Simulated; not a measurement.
CdI2 on Bi2Se3 (CdI2 octahedral (1T); facing I atop Se, which symmetry holds and which is mostly a maximum against sliding; layers strained to one cell), space group P3m1.

The geometry comes from a PBE+D3(BJ) relaxation.

```yaml
crystal:
  lattice:
    - [4.12556, 0.00000, 0.00000]
    - [-2.06278, 3.57284, 0.00000]
    - [0.00000, 0.00000, 31.94000]
  atoms:
    - { symbol: Se, position: [0.33333, 0.66667, 0.28061] }
    - { symbol: Bi, position: [0.66667, 0.33333, 0.33006] }
    - { symbol: Se, position: [0.00000, 0.00000, 0.39072] }
    - { symbol: Bi, position: [0.33333, 0.66667, 0.45133] }
    - { symbol: Se, position: [0.66667, 0.33333, 0.50076] }
    - { symbol: I, position: [0.66667, 0.33333, 0.61994] }
    - { symbol: Cd, position: [0.00000, 0.00000, 0.67590] }
    - { symbol: I, position: [0.33333, 0.66667, 0.73191] }
```

All values below come from HSE06 (plane waves to 420 eV, PAW). Scalar-relativistic, without spin–orbit coupling; with elements this heavy it can move edges by tenths of an eV. Its k-point mesh 6×6×1, Fermi–Dirac width 0.01 eV. HSE06 ran on meshes of its own (6×6×1); its edges and gaps are taken over the mesh and over extra points off it, mostly where PBE has its edges. A dipole correction is on.

Problem. List the levels next to the gap at (0.000, 0.222, 0.000) of this cell's own (folded) zone, from the top of the valence band (the table ends after a fixed count of bands, which can cut a degenerate set).

Solution. 
```tsv
band	E − E_v (eV)
v4	-0.806
v3	-0.805
v2	-0.529
v1	0.000
c1	2.253
c2	3.226
c3	3.237
c4	3.921
```
